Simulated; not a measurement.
## A computed series for SiS2: pressure series

The reference is SiS2 (space group I-42d, No. 122; a = 5.6515 Å, c = 8.7188 Å).

Cell and atoms are relaxed at each pressure.

Level of theory: PBE, PAW, cutoff 420 eV, spin-orbit coupling left out, earlier PAW set.

Notes on the quantities. enthalpy: H = E + PV relative to the base's energy.

```
case                 density       enthalpy  band gap
----------------  ----------  -------------  --------
base              2.20 g/cm³              –   3.27 eV
pressure −2 GPa   1.98 g/cm³  -0.30 eV/atom   3.28 eV
pressure −1 GPa   2.10 g/cm³  -0.15 eV/atom       [?]
pressure 0.3 GPa  2.23 g/cm³  +0.04 eV/atom   3.25 eV
pressure 0.7 GPa  2.26 g/cm³  +0.10 eV/atom   3.18 eV
pressure 1.5 GPa  2.33 g/cm³  +0.21 eV/atom   3.05 eV
pressure 3 GPa    2.44 g/cm³  +0.41 eV/atom   2.80 eV
pressure 5 GPa           [?]  +0.67 eV/atom   2.51 eV
pressure 7.5 GPa         [?]  +0.97 eV/atom   2.26 eV
pressure 10 GPa   2.82 g/cm³  +1.26 eV/atom   2.06 eV
```

### Question
Some entries are withheld; estimate them.

### Answer

- pressure −1 GPa, band gap: 3.30 eV
- pressure 5 GPa, density: 2.57 g/cm³
- pressure 7.5 GPa, density: 2.71 g/cm³

Load acts through the strain it causes; cell and atoms are relaxed under it. Stability against distortions was not tested. No other phases were tried under pressure.
